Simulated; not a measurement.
Take InP in the zinc blende structure (space group F-43m, No. 216) as the base.

```
InP
1.0
    0.00000     2.93922     2.93922
    2.93922     0.00000     2.93922
    2.93922     2.93922     0.00000
In P
1 1
Direct
  0.00000   0.00000   0.00000
  0.25000   0.25000   0.25000
```

Cartesian axes are those of the cell as printed.

The values are results of PBEsol, PAW, 420 eV (no spin-orbit coupling), not measurements.

Strains are applied to the cell and any free atomic positions relax; under biaxial strain the out-of-plane vector relaxes too.

One change was made to it. Results:

The valley order (the lowest conduction-band minima on the path, energy above the VBM, named in the base's zone) goes from Γ 0.57 eV; L along ⟨111⟩ 1.38 eV; X along ⟨100⟩ 1.65 eV to Γ 0.61 eV; L along [1-11] 1.29 eV; X along [100] 1.51 eV; L along [111] 1.61 eV; the pressure (mean of the normal stresses, compression positive) goes from zero to 1.63 GPa.

What was done to the base?
A. biaxial strain −1.67 %, plane normal [111], relaxed out of plane
B. biaxial strain −0.83 %, plane normal [111], relaxed out of plane
C. biaxial strain +0.42 %, plane normal [111], relaxed out of plane
D. biaxial strain +0.83 %, plane normal [111], relaxed out of plane

A, biaxial strain −1.67 %, plane normal [111], relaxed out of plane. For comparison, the valley order in the other runs: biaxial strain −0.83 %, plane normal [111], relaxed out of plane gives Γ 0.60 eV; L along [1-11] 1.34 eV; L along [111] 1.49 eV; X along [100] 1.59 eV; biaxial strain +0.83 %, plane normal [111], relaxed out of plane gives Γ 0.45 eV; L along [111] 1.19 eV; L along [1-1-1] 1.34 eV; X along [001] 1.61 eV; biaxial strain +0.42 %, plane normal [111], relaxed out of plane gives Γ 0.51 eV; L along [111] 1.28 eV; L along [1-1-1] 1.36 eV; X along [001] 1.63 eV.

The levels and masses belong to the bands next to the band gap. No phonon test of stability was made.
